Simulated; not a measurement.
rock-salt MgO (1 1 1) on 4H silicon carbide (0 0 1) (film strained to the substrate, faces as cut)

A periodic stack without vacuum, rock-salt MgO (1 1 1) on 4H silicon carbide (0 0 1) (film strained to the substrate, faces as cut): substrate slab Si8C8, film Mg4O5, surface cells [[0, 1], [-1, 0]] and [[0, -1], [1, -1]], film strained by +2.9 and +2.9 %, faces Si/C and O/O as cut (like faces can put a slab off its formula). The stack is hypothetical: the carbide is cut through a close-spaced Si–C double layer, not between double layers, so that its outermost Si and C atoms keep only one Si–C bond each.

The start was prepared with a machine-learned potential, and the result is one local minimum, with the in-plane cell held and forces under 0.04 eV/Å; the film can end far from its bulk form.

Level of theory: PBE (plane waves to 420 eV, PAW). No spin–orbit coupling; PBE gaps are too small against experiment. Its k-point mesh 9×9×1, Fermi–Dirac width 0.05 eV.

The interface area is 8.3 Å² and the period comes out as 32.07 Å. The gaps between the outermost planes at the two interfaces comes out as 1.30 and 1.71 Å. The O–Si contacts across the interfaces within 1.22 times the sum of covalent radii is 1, mean 1.71 Å, the C–O contacts across the interfaces within 1.22 times the sum of covalent radii comes out as 1, mean 1.30 Å and the two interfaces are unlike. The stack as a whole is metallic in this calculation, its filled and empty bands overlapping. The spin-polarised check at this geometry is falls back to no moment. The slope of the mean potential energy in the substrate is +1.6 MV/cm × e.

```xyz
25
Lattice="3.0941 0.0000 0.0000 1.5470 2.6787 -0.1085 1.5474 -1.3008 32.1528" Properties=species:S:1:pos:R:3 pbc="T T T"
Si     3.0831    -0.7185     0.7893
Si     3.0834    -0.5165     5.8589
Si     1.5363     0.2755     3.2902
Si     3.0834     1.3702     8.3171
C      3.0833    -0.6426     2.7076
C      3.0834    -0.4408     7.7540
C      1.5363     0.3514     5.1943
C      3.0834     1.4461    10.2180
Si     3.0834    -0.3141    10.9190
Si     3.0834    -0.1076    15.9801
Si     1.5363     0.6814    13.4136
Si     3.0832     1.7809    18.4528
C      3.0834    -0.2375    12.8141
C      3.0833    -0.0299    17.8858
C      1.5363     0.7597    15.3150
C      3.0836     1.9309    20.2731
Mg     4.6303     1.1275    22.7578
Mg     4.6302    -0.5511    25.2792
Mg     3.0831     0.4463    27.6773
Mg     4.6302     1.4417    30.0829
O      1.5363    -0.7079    21.6823
O      3.0832     0.2837    23.9422
O      4.6302     1.2821    26.3415
O      4.6302    -0.3995    28.8479
O      3.0831     0.5897    31.1263
```
